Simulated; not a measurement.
An input (PBE, PAW, cutoff 420 eV, without spin-orbit coupling, earlier PAW set):

Input:
```yaml
crystal:
  lattice:
    - [0, 2.4378441715, 2.3498379969]
    - [2.4378441715, 0, 2.3498379969]
    - [2.4378441715, 2.4378441715, 0]
  atoms:
    - { symbol: S, position: [0.75, 0.75, 0.75] }
    - { symbol: Be, position: [0, 0, 0] }
basis: { ecutwfc: 420, ecutrho_ratio: 4, xc_grid: 2, fft_grid_basis: typed }
kpoints: { mp_grid: { grid: [12, 12, 12] } }
hamiltonian:
  xc: pbe
  dispersion: none
  pseudopotentials: { paw: { folder: ./paw }, kind: paw }
scf: { occupations: { method: fermi_dirac, width: 0.05 }, convergence: { dr2_threshold: 0.0000000002 } }
relax: { f_tol: 0.005, max_steps: 50 }
output: { forces: true, stress: true }
checkpoint: { write: state.ck, write_every: 1000 }
```

Question: Which symmetry and how many k-points will the program report, and about how many plane waves at Γ?

Answer: Space group I-4m2 (ITA 119) with 8 operations, k-points 163 of 1728, and 535 plane waves at Γ.

Question: And the final pressure?

Answer: 3.65 GPa (compression positive).

The cells carry an imposed strain or load. No phonon test of stability was made. The cell was made from BeS in the zinc blende structure (space group F-43m, No. 216) by this change: uniaxial strain ε_zz = −3.61 %.
